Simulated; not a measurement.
Cell and atoms of molten Ta28B8N14: The frame is taken from the liquid, at a set temperature of 3300 K (mean kinetic temperature of the stretch 3333 K), run with the CHGNet potential and a short-range wall. N atoms were pushed apart under 1.9 Å during the dynamics, to hinder bonds among them. The volume is set by the preparation, not predicted. It is a model cell: composition and starting density were chosen by hand, and all elements were melted together. Formal charges leave 122 electrons over. Levels lie close to the Fermi energy in this frame, and no moments were tried. The stretch lasted under a few ps.

```yaml
crystal:
  lattice:
    - [8.78786, 0.00000, 0.00000]
    - [0.00000, 8.78786, 0.00000]
    - [0.00000, 0.00000, 8.78786]
  atoms:
    - { symbol: Ta, position: [0.93434, 0.74292, 0.88786] }
    - { symbol: Ta, position: [0.23125, 0.62037, 0.89946] }
    - { symbol: Ta, position: [0.44489, 0.25872, 0.97392] }
    - { symbol: Ta, position: [0.91422, 0.06000, 0.00487] }
    - { symbol: Ta, position: [0.79075, 0.40868, 0.38646] }
    - { symbol: Ta, position: [0.10832, 0.22578, 0.54205] }
    - { symbol: Ta, position: [0.43716, 0.57711, 0.13637] }
    - { symbol: Ta, position: [0.17724, 0.58115, 0.62014] }
    - { symbol: Ta, position: [0.87446, 0.78704, 0.22925] }
    - { symbol: Ta, position: [0.50821, 0.51743, 0.77846] }
    - { symbol: Ta, position: [0.80636, 0.45560, 0.72646] }
    - { symbol: Ta, position: [0.52685, 0.93000, 0.02211] }
    - { symbol: Ta, position: [0.27633, 0.98364, 0.83950] }
    - { symbol: Ta, position: [0.21421, 0.85710, 0.16084] }
    - { symbol: Ta, position: [0.57057, 0.86091, 0.71789] }
    - { symbol: Ta, position: [0.49243, 0.21621, 0.25634] }
    - { symbol: Ta, position: [0.97458, 0.37845, 0.06385] }
    - { symbol: Ta, position: [0.74969, 0.04298, 0.34945] }
    - { symbol: Ta, position: [0.88497, 0.75185, 0.58090] }
    - { symbol: Ta, position: [0.10730, 0.51725, 0.27151] }
    - { symbol: Ta, position: [0.71039, 0.42807, 0.05932] }
    - { symbol: Ta, position: [0.48788, 0.14724, 0.57373] }
    - { symbol: Ta, position: [0.17488, 0.18882, 0.23856] }
    - { symbol: Ta, position: [0.48225, 0.48548, 0.46988] }
    - { symbol: Ta, position: [0.53603, 0.81342, 0.38857] }
    - { symbol: Ta, position: [0.26512, 0.93393, 0.51305] }
    - { symbol: Ta, position: [0.82762, 0.11572, 0.70847] }
    - { symbol: Ta, position: [0.17497, 0.34545, 0.85017] }
    - { symbol: B, position: [0.26400, 0.40408, 0.07398] }
    - { symbol: B, position: [0.32708, 0.65617, 0.38784] }
    - { symbol: B, position: [0.40957, 0.69084, 0.57297] }
    - { symbol: B, position: [0.75461, 0.65132, 0.38552] }
    - { symbol: B, position: [0.00062, 0.94407, 0.42539] }
    - { symbol: B, position: [0.33489, 0.33442, 0.67239] }
    - { symbol: B, position: [0.63719, 0.66612, 0.95640] }
    - { symbol: B, position: [0.53719, 0.06746, 0.80498] }
    - { symbol: N, position: [0.70634, 0.30041, 0.57915] }
    - { symbol: N, position: [0.67751, 0.10369, 0.12278] }
    - { symbol: N, position: [0.64277, 0.94896, 0.55752] }
    - { symbol: N, position: [0.26299, 0.79908, 0.70135] }
    - { symbol: N, position: [0.29166, 0.32403, 0.38410] }
    - { symbol: N, position: [0.92465, 0.07258, 0.51058] }
    - { symbol: N, position: [0.01995, 0.98485, 0.26805] }
    - { symbol: N, position: [0.04188, 0.42841, 0.48527] }
    - { symbol: N, position: [0.05466, 0.70346, 0.13801] }
    - { symbol: N, position: [0.92325, 0.33546, 0.84123] }
    - { symbol: N, position: [0.03319, 0.96331, 0.80783] }
    - { symbol: N, position: [0.72615, 0.82008, 0.06232] }
    - { symbol: N, position: [0.43858, 0.04018, 0.35884] }
    - { symbol: N, position: [0.34805, 0.08135, 0.10993] }
```

Calculation: PBE, scalar-relativistic without spin-orbit coupling (plane waves to 420 eV, PAW). Sampling: one k-point at (1/4, 1/4, 1/4); Fermi-Dirac width 0.1 eV; no spin polarisation. One k-point is coarse where levels lie close to the Fermi energy, as here: forces can move by some tenths of an eV/Å on a denser mesh.

What static pressure (without the ions' kinetic part) does the frame have on this sampling and cutoff?

60.9 kbar

Give the DFT forces beside those of the CHGNet potential, and the mean absolute difference of the components.


```tsv
atom	Fx	Fy	Fz	Fx CHGNet	Fy CHGNet	Fz CHGNet
Ta1	-1.14	1.25	1.00	-1.07	1.37	1.66
Ta2	1.02	4.35	3.62	0.26	3.51	3.34
Ta3	1.15	-1.02	-3.66	1.01	-0.92	-3.25
Ta4	-0.10	-0.28	1.03	-0.11	-0.60	0.64
Ta5	1.77	-0.09	-0.39	1.78	-1.41	0.31
Ta6	1.97	0.42	0.61	1.82	1.10	0.53
Ta7	1.24	0.70	1.11	0.70	0.73	0.69
Ta8	-1.04	-0.60	-2.96	-0.40	-0.23	-2.27
Ta9	-0.94	0.54	-0.22	-0.95	0.14	0.62
Ta10	-1.66	0.97	1.04	-1.10	0.42	0.70
Ta11	-2.10	3.47	-3.06	-1.81	4.14	-3.29
Ta12	1.82	0.34	2.91	1.30	0.12	2.40
Ta13	-2.93	1.05	0.49	-2.47	1.04	0.59
Ta14	1.55	0.36	0.56	1.44	1.04	0.61
Ta15	-1.68	-9.12	4.30	-1.88	-9.48	5.86
Ta16	1.60	4.21	0.47	1.80	3.75	-0.97
Ta17	1.42	-0.08	0.68	1.42	-0.41	0.50
Ta18	0.28	1.79	0.07	0.25	1.04	0.21
Ta19	-0.03	0.50	-1.19	-0.62	1.04	-0.70
Ta20	3.72	1.22	3.20	3.00	0.97	2.72
Ta21	-3.97	-0.26	-0.15	-2.60	0.22	-0.04
Ta22	1.14	2.33	0.90	0.97	1.91	0.19
Ta23	-0.72	-1.72	-2.11	-0.17	-0.98	-2.16
Ta24	0.91	-3.76	-0.87	0.57	-3.37	-0.70
Ta25	0.35	-0.43	-1.36	0.47	-0.39	-1.60
Ta26	-0.09	-2.38	-2.18	-0.34	-1.93	-1.71
Ta27	-2.25	0.29	0.59	-0.91	0.02	0.93
Ta28	-2.48	-3.70	-2.07	-2.51	-3.37	-1.49
B29	-1.02	1.12	1.30	-1.79	0.50	1.60
B30	-1.90	2.02	-0.91	-1.64	1.73	-0.91
B31	-0.21	2.20	1.00	-0.96	1.57	1.28
B32	-2.51	-1.56	1.46	-2.18	-0.68	0.71
B33	-0.26	0.16	1.72	-0.20	0.31	1.35
B34	1.16	1.00	-0.68	1.31	0.61	-1.03
B35	0.93	1.72	0.59	1.11	2.22	0.51
B36	-0.66	2.95	2.58	-0.29	3.69	2.60
N37	0.30	0.04	0.37	-0.43	-0.67	0.22
N38	0.35	0.49	0.25	0.24	0.47	0.20
N39	5.06	4.12	-7.45	5.52	4.59	-7.91
N40	0.83	-1.59	0.81	0.83	-1.26	0.49
N41	1.06	-0.42	-0.42	0.92	-0.45	-0.55
N42	0.21	0.19	0.17	0.34	-0.82	-0.20
N43	0.88	0.67	-3.06	0.28	0.81	-2.94
N44	-2.35	1.46	-0.26	-2.60	1.15	-0.31
N45	1.19	-2.28	-2.18	0.58	-1.73	-2.90
N46	2.03	-5.77	1.41	2.51	-5.15	1.93
N47	-2.09	0.72	0.99	-2.49	0.67	1.87
N48	0.36	-1.90	-2.05	0.73	-2.19	-3.06
N49	-1.33	-4.50	3.46	-0.41	-3.98	4.45
N50	-0.84	-1.19	-1.46	-1.19	-0.85	-1.70
```
(forces in eV/Å)
Mean absolute difference 0.407 eV/Å against an r.m.s. DFT component of 2.10 eV/Å.
